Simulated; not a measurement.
AlB2-type AlB₂, treated with LDA (PAW).

Numerical settings: plane-wave cutoff 520 eV, 24×24×18 k mesh (along the axes of the cell as run), Fermi–Dirac smearing 0.05 eV, scalar-relativistic PAW data made under PBE.

Shape and atoms are relaxed at each volume.

Pressure at four volumes; x = ln(V/8.250 Å³). One pressure is withheld.

```csv
V (Å³/atom),x,P (GPa)
7.920,-0.0408,?
8.085,-0.0202,4.04
8.250,0.0000,0.00
8.580,0.0392,-6.98
```

**Question.** Pass a parabola P(x) through the three rows shown, estimate the bulk modulus and its pressure derivative near zero pressure, and predict the withheld pressure.

**Answer.** Slopes between the rows: (0.00 − (4.04))/(0.0000 − (-0.0202)) = -200.00 and (-6.98 − (0.00))/(0.0392 − (0.0000)) = -178.06 GPa. Their difference over the span 0.0594 is c = 21.94/0.0594 = 369.4 GPa, so P(x) = 4.04 + (-200.00)(x − (-0.0202)) + 369.4 (x − (-0.0202))(x − (0.0000)). At the middle row B = −dP/dx = −[-200.00 + 369.4 × 0.0202] = 192.5 GPa, and B′ = dB/dP = 2c/B = 3.8. At x = -0.0408 the parabola gives 8.47 GPa; the run gives 8.50 GPa. The Birch–Murnaghan fit to the energies at all volumes has B0 = 192 GPa and B′ = 3.9.

Measured, for comparison: bulk modulus 170 ± 1 GPa (300 K, not corrected to a static lattice, Al-deficient sample, Al0.89B2; as tabulated in Loa et al. (2002), arXiv:cond-mat/0206051). Computed less measured: bulk modulus +13 %.
